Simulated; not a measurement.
**Alloy series in CdSe**

Start from CdSe in the zinc blende structure (space group F-43m, No. 216; a = 6.196 Å).

The other end (x = 1) is CdAs in the zinc blende structure (space group F-43m, No. 216; a hypothetical phase, not in the database extracts checked): 28.84 Å³/atom, gap zero; this end may not be an ambient phase.

As replaces a fraction x of Se; each row is one arrangement (x, atoms in the cell, starting space group or random), fully relaxed.

Computed with plane-wave PAW DFT at the PBE level (unnamed code 420 eV), no spin-orbit coupling.

Notes on the quantities. mixing energy: to 0.01 eV only: unlike meshes or grids; against an end that may be hypothetical; deviation of the volume from the linear: Vegard-type) interpolation.

```tsv
change	mixing energy	density	shortest interatomic distance	deviation of the volume from the linear
base	–	5.34 g/cm³	5.070 bohr	–
x(As) = 0.25, 8 atoms, R3m	+0.01 eV/atom	5.35 g/cm³	5.004 bohr	+0.1 %
x(As) = 0.5, 8 atoms, I-42d	+0.04 eV/atom	5.35 g/cm³	5.016 bohr	+0.4 %
x(As) = 0.5, 8 atoms, R3m	+0.02 eV/atom	5.37 g/cm³	4.976 bohr	0.0 %
x(As) = 0.667, 6 atoms, P3m1	+0.01 eV/atom	5.40 g/cm³	4.969 bohr	-0.5 %
```

These are small ordered cells, not random alloys; other orderings at the same x differ. Stability against distortions was not tested. The final runs are not spin-polarised. An odd electron count without spin: Cd4AsSe3 and CdAs.
